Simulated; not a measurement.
The reference is AgI in the rock salt structure (space group Fm-3m, No. 225; a = 6.158 Å; a model cell, its experimental status unchecked).

(Cell as relaxed with PBE.)

Levels (PAW): PBE (420 eV, no spin-orbit coupling); PBEsol (420 eV, scalar-relativistic without spin-orbit coupling).

Each level relaxes its own structure.

```json
[
 {"quantity": "volume per atom", "PBE": "29.19 Å³", "PBEsol": "(withheld)"},
 {"quantity": "lattice parameter a", "PBE": "6.158 Å", "PBEsol": "(withheld)"},
 {"quantity": "band gap", "PBE": "0.72 eV", "PBEsol": "(withheld)"},
 {"quantity": "gap character", "PBE": "indirect, L → X", "PBEsol": "(withheld)"},
 {"quantity": "electron mass", "PBE": "0.43 mₑ along k, 0.23 mₑ across", "PBEsol": "(withheld)"}
]
```

**Question.** Predict the PBEsol column.

**Answer.** 
- volume per atom, PBEsol: 26.80 Å³
- lattice parameter a, PBEsol: 5.985 Å
- band gap, PBEsol: 0.38 eV
- gap character, PBEsol: indirect, L → X
- electron mass, PBEsol: 0.44 mₑ along k, 0.21 mₑ across

PBE's volume per atom lies 2.39 Å³ above PBEsol's (8.9 %); PBE's lattice parameter a lies 0.173 Å above PBEsol's (2.9 %); PBE's band gap lies 0.34 eV above PBEsol's; the two agree on the gap character. Neither level is exact; PBEsol is the comparison here, not a measurement.

With I present, leaving out spin-orbit coupling can change the band edges. Effective masses come from finite differences of ±0.01 Å⁻¹. Along k means along the line from Γ to the band edge. No phonon test of stability was made. This is not the structure that AgI has at room temperature and ambient pressure.
